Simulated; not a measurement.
CuI under a change: I → Rh

Start from CuI in the wurtzite structure (space group P6_3mc, No. 186; a = 4.1870 Å, c = 6.8978 Å).

It is then changed as follows: Rh takes the place of I on all its sites, then cell and atoms are relaxed.

All numbers come from PBEsol (plane waves to 420 eV, PAW, no SOC). Settings: 13×13×10 k-points, 0.05 eV Fermi–Dirac smearing, for the changed cell.

```json
[
 {"quantity": "volume per atom", "base": "26.18 Å³", "changed": "17.17 Å³", "shift": "-9.01 Å³"},
 {"quantity": "density", "base": "6.04 g/cm³", "changed": "8.05 g/cm³", "shift": "+2.01 g/cm³"},
 {"quantity": "shortest interatomic distance", "base": "4.855 bohr", "changed": "4.416 bohr", "shift": "-0.439 bohr"},
 {"quantity": "band gap", "base": "1.22 eV", "changed": "zero", "shift": "–"}
]
```

Final structure:

```yaml
crystal:
  lattice:
    - [4.04781, 0.00000, 0.00000]
    - [-2.02390, 3.50550, 0.00000]
    - [0.00000, 0.00000, 4.84064]
  atoms:
    - { symbol: Cu, position: [0.66667, 0.33333, 0.25000] }
    - { symbol: Cu, position: [0.33333, 0.66667, 0.75000] }
    - { symbol: Rh, position: [0.66667, 0.33333, 0.75000] }
    - { symbol: Rh, position: [0.33333, 0.66667, 0.25000] }
```

Cost of the whole job for the changed cell (relaxation, final SCF and bands): very roughly 4 core-minutes.

Spin-orbit coupling, missing from the scalar runs, can matter with I. Whether these cells are dynamically stable was not tested. As relaxed here, CuRh is a hypothetical phase, not in the database extracts checked. All final runs are without spin polarisation. CuRh (to P6_3/mmc) changed shape or symmetry markedly on relaxing and may have left the parent's structure type. CuRh has a high density of states at the Fermi level and may be magnetic at this level. This is not the structure that CuI has at room temperature and ambient pressure.

The program is a quantum-chemistry and plane-wave code.
